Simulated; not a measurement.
Take TaN in the rock salt structure (space group Fm-3m, No. 225) as the base.

```
TaN
1.0
    0.00000     2.20852     2.20852
    2.20852     0.00000     2.20852
    2.20852     2.20852     0.00000
N Ta
1 1
Direct
  0.00000   0.00000   0.00000
  0.50000   0.50000   0.50000
```

Cartesian axes are those of the cell as printed.

Method: PBE (plane waves to 420 eV, PAW, no spin-orbit coupling).

Strains are applied to the cell and any free atomic positions relax; under biaxial strain the out-of-plane vector relaxes too.

One change was made to it. Results:

The energy rises by 80 meV/atom; the pressure (mean of the normal stresses, compression positive) goes from zero to 23.2 GPa; the shortest interatomic distance decreases by 0.0802 Å to 2.128 Å.

Problem. Which change produced these results?
(A) uniaxial strain ε_zz = −0.54 %
(B) biaxial strain −3.63 %, plane normal [001], relaxed out of plane
(C) strain tensor (xx, yy, zz, yz, xz, xy) = (+0.64, +1.80, −0.83, +0.31, −0.43, +1.24) %
(D) tensor shear ε_xy = −1.25 %
(E) biaxial strain −1.08 %, plane normal [001], relaxed out of plane

Solution. B, biaxial strain −3.63 %, plane normal [001], relaxed out of plane. For comparison, the energy relative to the base in the other runs: strain tensor (xx, yy, zz, yz, xz, xy) = (+0.64, +1.80, −0.83, +0.31, −0.43, +1.24) % gives +9.7 meV/atom; uniaxial strain ε_zz = −0.54 % gives +0.7 meV/atom; biaxial strain −1.08 %, plane normal [001], relaxed out of plane gives +6.5 meV/atom; tensor shear ε_xy = −1.25 % gives +1.2 meV/atom.

Without a gap, meshes like the base's 18×18×18 leave anisotropic stresses uncertain by several tenths of a GPa, and small strain energies with them. Stability against distortions was not tested. All final runs are without spin polarisation. This is not the structure that TaN has at room temperature and ambient pressure.

The program is an electronic-structure code.
